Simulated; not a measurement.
These are PBE (plane waves to 420 eV, PAW) values and carry that method's errors.

Host crystal: beta Si3N4, with a band gap (PBE, scalar-relativistic without spin-orbit coupling).

Planar average of the electrostatic potential across the slab, in eV from the highest filled level, for H on the 1x1 (0001) surface of beta Si3N4 (cut with top plane 4 N + 3 Si), one in a 1x1 cell, started at the site 'top N #2':

```csv
z (Å),V (eV)
5.01,5.42
5.30,5.42
5.59,5.42
5.89,5.42
6.18,5.42
6.48,5.42
6.77,5.42
7.07,5.41
7.36,5.40
7.66,5.36
7.95,5.26
8.24,4.99
8.54,4.30
8.83,2.36
9.13,-2.21
9.42,-7.25
9.72,-8.70
10.01,-6.73
10.31,-5.37
10.60,-7.50
10.89,-10.36
11.19,-9.38
11.48,-4.74
11.78,-1.68
12.07,-5.06
12.37,-9.40
12.66,-9.65
12.96,-5.94
13.25,-3.21
13.54,-5.93
13.84,-9.69
14.13,-9.50
14.43,-5.22
14.72,-1.91
15.02,-4.96
15.31,-9.42
15.61,-10.15
15.90,-6.99
16.19,-4.51
16.49,-6.22
16.78,-8.76
17.08,-7.83
17.37,-3.22
17.67,1.08
17.96,3.30
18.26,4.31
18.55,4.69
18.84,4.84
19.14,4.91
19.43,4.93
19.73,4.94
20.02,4.95
20.32,4.95
20.61,4.95
20.91,4.95
21.20,4.95
21.49,4.95
21.79,4.95
22.08,4.95
```

Model: 43-atom slab, 7.8 Å thick at the start under the adsorbate (thin: gaps and levels are the slab's own), 3x3x1 mesh, Fermi-Dirac 0.01 eV, dipole correction, 21 atoms held, the rest relaxed; no symmetry held; spin-polarised, ending with about 1.0 μB a cell; orders that need a larger cell were not tried, no spin-orbit, no U, no dispersion correction. At the end it is bonded to N. In PBE it is, or lies within 0.03 eV of, the lowest of the starts that converged.

Q: The surface cell has an area of 50.86 Å². What dipole along the normal does the step between the two vacuum levels imply?

A: the top vacuum level lies 0.47 eV below the bottom one; p = −ε₀ A ΔV (ε₀ = 0.005526 e/(V·Å)) gives 0.13 e·Å a cell.
